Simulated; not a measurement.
```
CELL_PARAMETERS angstrom
     16.00000     0.00000     0.00000
      0.00000    16.50000     0.00000
      0.00000     0.00000     3.90866
ATOMIC_POSITIONS crystal
  Co 0.34786 0.52443 0.00000
  Co 0.34978 0.60588 0.50000
  Co 0.42630 0.39270 0.00000
  Co 0.42014 0.47707 0.50000
  Co 0.42157 0.64822 0.00000
  Co 0.50000 0.35358 0.50000
  Co 0.50000 0.52178 0.00000
  Co 0.50000 0.61121 0.50000
  Co 0.57370 0.39270 0.00000
  Co 0.57986 0.47707 0.50000
  Co 0.57843 0.64822 0.00000
  Co 0.65214 0.52443 0.00000
  Co 0.65022 0.60588 0.50000
```

Method: PBE (plane waves to 420 eV, PAW). Mesh 1×1×16. Collinear spin, started with parallel moments, and moments remain. It repeats along c; a and b span vacuum. A model structure. Only distortions within the start's symmetry and period were free. No Hubbard term is applied. Fermi–Dirac width 0.05 eV. Buckling under compression is shut out by symmetry and the short period.

Task: Say what this body is, and give its properties.

Result: Bare Co wire along [0001], 13 atoms a period. An idealised model, cut from the bulk lattice.
| Property | Result |
|---|---|
| largest distance between nuclei across the axis | 5.02 Å |
| energy over the bulk Co | +1052 meV/atom |
| net spin moment | 24.82 μB a period |
| PBE gap | none (under 0.01 eV) |
| work function (PBE) | 4.44 eV |
| axial stiffness dF/dε | 81 nN |
